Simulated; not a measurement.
# Element substitutions in CdSe

Consider CdSe in the wurtzite structure (space group P6_3mc, No. 186; a = 4.3829 Å, c = 7.1547 Å).

Each row replaces one element on all its sites; cell and atoms are relaxed.

Method: PBE, no SOC, earlier PAW set.

Only one of these keeps a band gap. Which?
A. Cd → Si
B. Se → W
C. Se → Rh

A, Cd → Si. Computed: Se → Rh: zero; Cd → Si: 0.21 eV; Se → W: zero

Spin-orbit coupling, missing from the scalar runs, can matter with W. Whether these cells are dynamically stable was not tested. As relaxed here, CdRh, SiSe and CdW are hypothetical phases, not in the database extracts checked. The final runs are not spin-polarised. CdRh (to P6_3/mmc), SiSe and CdW (to P6_3/mmc) changed shape or symmetry markedly on relaxing and may have left the parent's structure type. CdRh has a high density of states at the Fermi level and may be magnetic at this level. A zero or small gap of SiSe can be the functional's error rather than a property of the material.
